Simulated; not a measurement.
A bare Ta wire along [100], 9 atoms a period, stretched and compressed along its axis from its relaxed period of 2.969 Å, atoms relaxed at each length.

Computed with PBE (plane waves to 420 eV, PAW). Mesh 1×1×20. No spin polarisation, so a magnetic state wasn't tested. Isolated but for its images some 11 Å away. An idealised model, cut from the bulk lattice. It keeps the symmetry and period of its start, so it need not be a minimum against all distortions. Values not marked SOC lack spin–orbit coupling. Buckling under compression is shut out by symmetry and the short period. Energies are free energies at a Fermi–Dirac width of 0.05 eV, from the unstrained cell.

| strain (%) | energy (meV a period) | axial force (nN) |
|---|---|---|
| -3.0 | +101 | -4.13 |
| -1.5 | +22 | -1.75 |
| 0.0 | 0 | +0.01 |
| +1.5 | +6 | +0.12 |
| +3.0 | +21 | +1.02 |
| +6.0 | +102 | +1.63 |
